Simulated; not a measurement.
A periodic cell of CaF2 (fluorite) whose third vector is tilted, so that it holds one planar fault; atoms relaxed along the normal.

```yaml
crystal:
  lattice:
    - [3.89692, 0.00000, 0.00000]
    - [-1.94846, 3.37483, 0.00000]
    - [0.64949, 0.00000, 19.09091]
  atoms:
    - { symbol: Ca, position: [0.83782, 0.00000, 0.97307] }
    - { symbol: F, position: [0.98218, 0.00000, 0.10694] }
    - { symbol: F, position: [0.94059, 0.00000, 0.35649] }
    - { symbol: Ca, position: [0.30840, 0.66667, 0.14962] }
    - { symbol: F, position: [0.28751, 0.66667, 0.27495] }
    - { symbol: F, position: [0.32836, 0.66667, 0.02984] }
    - { symbol: Ca, position: [0.61433, 0.33333, 0.31401] }
    - { symbol: F, position: [0.59345, 0.33333, 0.43931] }
    - { symbol: F, position: [0.63467, 0.33333, 0.19200] }
    - { symbol: Ca, position: [0.92026, 0.00000, 0.47843] }
    - { symbol: F, position: [0.89938, 0.00000, 0.60374] }
    - { symbol: F, position: [0.85831, 0.00000, 0.85016] }
    - { symbol: Ca, position: [0.22619, 0.66667, 0.64286] }
    - { symbol: F, position: [0.20531, 0.66667, 0.76815] }
    - { symbol: F, position: [0.24652, 0.66667, 0.52090] }
    - { symbol: Ca, position: [0.53213, 0.33333, 0.80725] }
    - { symbol: F, position: [0.51134, 0.33333, 0.93197] }
    - { symbol: F, position: [0.55245, 0.33333, 0.68530] }
```

k-points: Γ-centred 8×8×2 mesh; occupations: Fermi-Dirac, 0.050 eV; spin polarisation not allowed. Spin-orbit coupling is left out.

### Question
By how much is the crystal slipped, and what fault energy does PBE give against the unslipped cell?

### Answer
On the {111} plane the upper crystal moved by 2/12 of 1/2<110>, a shift of (0.65, 0.00) Å; the fault energy is 785 mJ/m² at the held height of the stack.
